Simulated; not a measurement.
Surface energy of faces of hcp Mg in PBE and in LDA, in the program (plane waves, PAW). Symmetric slabs relaxed with PBE from ideal cuts in 1x1 cells (the lowest computed cut and spin start of each face; real faces may reconstruct in larger cells); LDA values are single points on them, with the bulk at the same level. No spin-orbit coupling, no U.

```tsv
face	PBE (J/m²)	LDA (J/m²)
(0001)	0.53	0.63
(10-10)	0.63	0.70
(10-11)	0.66	0.75
(10-12)	0.72	0.81
(10-13)	0.74	0.83
(11-20)	0.73	?
(11-21)	0.75	0.84
(11-22)	0.72	0.81
(11-23)	0.76	0.84
```

Question: Fit a straight line y = a·x + b by least squares to the 8 complete rows (x: PBE (J/m²); y: LDA (J/m²)).

Answer: the means are x̄ = 0.6887 and ȳ = 0.7762; Σ(x − x̄)² = 0.042887 and Σ(x − x̄)(y − ȳ) = 0.041762, so a = 0.974 and b = ȳ − a·x̄ = 0.106. The largest residual is 0.019.

Question: What does the line predict for the withheld row, (11-20), and what did the calculation give?

Answer: the line gives 0.82; the calculation gave 0.81, a miss of -0.01, of the size of the fitted rows' scatter and rounding.

The program is a first-principles code.
